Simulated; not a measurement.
A structure of InTe on InTe (facing atoms over hollows or bridges; InTe a predicted or substrate-bound sheet, here free) off equilibrium:

```xyz
8
Lattice="4.3124 0.0000 0.0000 -2.1562 3.7346 0.0000 0.0000 0.0000 32.2600" Properties=species:S:1:pos:R:3 pbc="T T T"
Te     2.1562     1.2449     9.0000
In     0.0000     2.4897    10.3800
In     0.0000     2.4897    13.2000
Te     2.1562     1.2449    14.5800
Te     0.0000     2.4897    17.6800
In     2.1562     1.2449    19.0600
In     2.1562     1.2449    21.8800
Te     0.0000     2.4897    23.2600
```

These are PBE+D3(BJ) (plane waves to 420 eV, PAW) values and carry that method's errors. No spin–orbit coupling. Its k-point mesh 9×9×1, Fermi–Dirac width 0.01 eV. A dipole correction is on.

**Question.** What forces act on the atoms (eV/Å, in the order given)?

**Answer.** 
```tsv
atom	Fx	Fy	Fz
Te1	0.000	0.000	-0.138
In2	0.000	0.000	0.280
In3	0.000	0.000	-0.295
Te4	0.000	0.000	0.089
Te5	0.000	0.000	-0.088
In6	0.000	0.000	0.295
In7	0.000	0.000	-0.281
Te8	0.000	0.000	0.139
```
